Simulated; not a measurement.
# A series of runs on Sb2Te3 (R-3m, 5 atoms in the cell)

```xyz
5
Lattice="2.1924 1.2658 10.7916 -2.1924 1.2658 10.7916 0.0000 -2.5316 10.7916" Properties=species:S:1:pos:R:3 pbc="T T T"
Sb     0.0000     0.0000    19.5609
Sb     0.0000     0.0000    12.8140
Te     0.0000     0.0000    25.3347
Te     0.0000     0.0000     7.0401
Te     0.0000     0.0000     0.0000
```

Base run A: PBE, PAW files, self-consistent single point.

Its settings: basis.ecutwfc = 30.9 Ry; kpoints.mp_grid.grid = 7 7 7; hamiltonian.xc = pbe; hamiltonian.pseudopotentials = {kind: paw} (an earlier, softer set of the program's PAW files); scf.occupations.method = cold; scf.occupations.width = 0.0037 Ry.

The starting cell comes from a database of computed structures (which also holds hypothetical and non-ambient phases and stackings), without a prior relaxation at this level. Its lattice was rescaled by a random factor within 2.5 % of one. Spin-orbit coupling is off. The program's pressure includes its estimate of the finite-basis (Pulay) stress.

ΔF is the free energy per atom less that of run A. A dash stands where there is no value to compare (another energy zero or no entropy term, no result, no spin, no clean gap, or a mesh too coarse for one). 

Run A gave: pressure (GPa) -1.67; largest force (eV/Å) 0.258; gap on the mesh (eV) 0.307; TS (meV/atom) 0.0.

Runs:
- B: scf.occupations.method, scf.occupations.width = gaussian, 0.022 Ry
- C: scf.occupations.method, scf.occupations.width = fermi_dirac, 0.022 Ry
- D: scf.occupations.method, scf.occupations.width = tetrahedron, default
- E: scf.occupations.method, scf.occupations.width = fixed, default

### Question
What does run C change against A?

### Answer
The free energy goes down by 29.6 meV/atom, the pressure goes from -1.67 to -1.50 GPa and the largest force goes from 0.258 to 0.237 eV/Å.

| run | ΔF (meV/atom) | pressure (GPa) | largest force (eV/Å) | gap on the mesh (eV) | TS (meV/atom) |
|---|---|---|---|---|---|
| A | 0.00 | -1.67 | 0.258 | 0.307 | 0.0 |
| B | -0.36 | -1.67 | 0.260 | – | 1.7 |
| C | -29.6 | -1.50 | 0.237 | – | 102.7 |
| D | 0.00 | -1.67 | 0.258 | 0.307 | 0.0 |
| E | 0.00 | -1.67 | 0.258 | 0.307 | 0.0 |

Keys are those of the program.
